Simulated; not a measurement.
Cell of (GaAs)6/(MgSe)8 zinc blende (110) superlattice on GaAs (MgSe held in this type, which need not be the stable form) (the substrate's cell is 0.1 % off cubic on its mesh, so the two in-plane strains differ), with its geometry taken from a PBE run:

```xyz
28
Lattice="4.0642 0.0000 0.0000 0.0000 5.7418 0.0000 0.0000 0.0000 29.8989" Properties=species:S:1:pos:R:3 pbc="T T T"
Ga     0.0000    -0.0423     0.1439
As     2.0321     1.3406     0.0238
Ga     2.0321     2.7070     2.0774
As     0.0000     4.1416     2.0706
Ga     0.0000    -0.1487     4.0971
As     2.0321     1.2865     4.1178
Ga     2.0321     2.7222     6.1483
As     0.0000     4.1574     6.1276
Ga     0.0000    -0.1639     8.1681
As     2.0321     1.2707     8.1748
Ga     2.0321     2.8286    10.1015
As     0.0000     4.2115    10.2216
Mg     0.0000    -0.0027    12.3305
Se     2.0321     1.5629    12.3130
Mg     2.0321     2.9258    14.5311
Se     0.0000     4.4625    14.5713
Mg     0.0000     0.0560    16.7738
Se     2.0321     1.5953    16.7460
Mg     2.0321     2.9247    18.9581
Se     0.0000     4.4640    18.9772
Mg     0.0000     0.0538    21.1863
Se     2.0321     1.5931    21.1672
Mg     2.0321     2.9269    23.3706
Se     0.0000     4.4662    23.3984
Mg     0.0000     0.0550    25.6133
Se     2.0321     1.5916    25.5731
Mg     2.0321     2.8682    27.8139
Se     0.0000     4.4338    27.8314
```

Method: HSE06 (plane waves to 420 eV, PAW). No spin–orbit coupling. Its k-point mesh 4×3×1, Fermi–Dirac width 0.01 eV. HSE06 ran on meshes of its own (4×3×1); its edges and gaps are taken over the mesh and over extra points off it, mostly where PBE has its edges.

Give the plane-averaged electrostatic potential energy of an electron along the normal (the smooth PAW potential), about its mean over the cell.


| z (Å) | V (eV) |
|---|---|
| 0.000 | -0.50 |
| 0.299 | -0.74 |
| 0.448 | -0.72 |
| 0.747 | 0.44 |
| 1.046 | 2.02 |
| 1.196 | 1.73 |
| 1.495 | -0.01 |
| 1.794 | -0.62 |
| 1.943 | -0.60 |
| 2.242 | -0.61 |
| 2.541 | -0.38 |
| 2.691 | 0.23 |
| 2.990 | 2.07 |
| 3.289 | 1.54 |
| 3.438 | 0.54 |
| 3.737 | -0.58 |
| 4.036 | -0.58 |
| 4.186 | -0.56 |
| 4.485 | -0.50 |
| 4.784 | 0.61 |
| 4.933 | 1.58 |
| 5.232 | 2.01 |
| 5.531 | 0.21 |
| 5.681 | -0.35 |
| 5.980 | -0.57 |
| 6.279 | -0.61 |
| 6.428 | -0.63 |
| 6.727 | 0.08 |
| 7.026 | 1.94 |
| 7.176 | 2.27 |
| 7.475 | 0.71 |
| 7.774 | -0.53 |
| 8.073 | -0.59 |
| 8.222 | -0.58 |
| 8.521 | -0.59 |
| 8.820 | 0.34 |
| 8.970 | 1.28 |
| 9.269 | 1.83 |
| 9.568 | 0.03 |
| 9.717 | -0.57 |
| 10.016 | -0.69 |
| 10.315 | -0.46 |
| 10.465 | -0.37 |
| 10.764 | 0.40 |
| 11.063 | 2.28 |
| 11.212 | 2.84 |
| 11.511 | 1.92 |
| 11.810 | -0.41 |
| 11.960 | -1.66 |
| 12.259 | -3.36 |
| 12.558 | -2.74 |
| 12.707 | -1.66 |
| 13.006 | 0.88 |
| 13.305 | 2.80 |
| 13.455 | 3.02 |
| 13.754 | 1.79 |
| 14.053 | -0.79 |
| 14.202 | -2.07 |
| 14.501 | -3.52 |
| 14.800 | -2.54 |
| 14.949 | -1.39 |
| 15.248 | 1.05 |
| 15.547 | 2.86 |
| 15.697 | 3.02 |
| 15.996 | 1.57 |
| 16.295 | -0.83 |
| 16.444 | -2.06 |
| 16.743 | -3.48 |
| 17.042 | -2.48 |
| 17.192 | -1.30 |
| 17.491 | 1.29 |
| 17.790 | 2.93 |
| 17.939 | 2.92 |
| 18.238 | 1.27 |
| 18.537 | -1.31 |
| 18.687 | -2.49 |
| 18.986 | -3.50 |
| 19.285 | -2.10 |
| 19.434 | -0.87 |
| 19.733 | 1.57 |
| 20.032 | 3.01 |
| 20.182 | 2.86 |
| 20.481 | 1.03 |
| 20.780 | -1.46 |
| 20.929 | -2.60 |
| 21.228 | -3.49 |
| 21.527 | -1.97 |
| 21.677 | -0.70 |
| 21.976 | 1.80 |
| 22.275 | 3.00 |
| 22.574 | 1.90 |
| 22.723 | 0.71 |
| 23.022 | -1.88 |
| 23.321 | -3.46 |
| 23.471 | -3.35 |
| 23.770 | -1.50 |
| 24.069 | 0.96 |
| 24.218 | 2.06 |
| 24.517 | 3.03 |
| 24.816 | 1.64 |
| 24.966 | 0.50 |
| 25.265 | -1.95 |
| 25.564 | -3.50 |
| 25.713 | -3.38 |
| 26.012 | -1.49 |
| 26.311 | 1.15 |
| 26.461 | 2.27 |
| 26.760 | 2.99 |
| 27.059 | 1.53 |
| 27.208 | 0.30 |
| 27.507 | -2.21 |
| 27.806 | -3.45 |
| 27.956 | -3.14 |
| 28.255 | -1.08 |
| 28.553 | 1.36 |
| 28.703 | 2.35 |
| 29.002 | 2.66 |
| 29.301 | 0.85 |
| 29.450 | 0.10 |
| 29.749 | -0.42 |
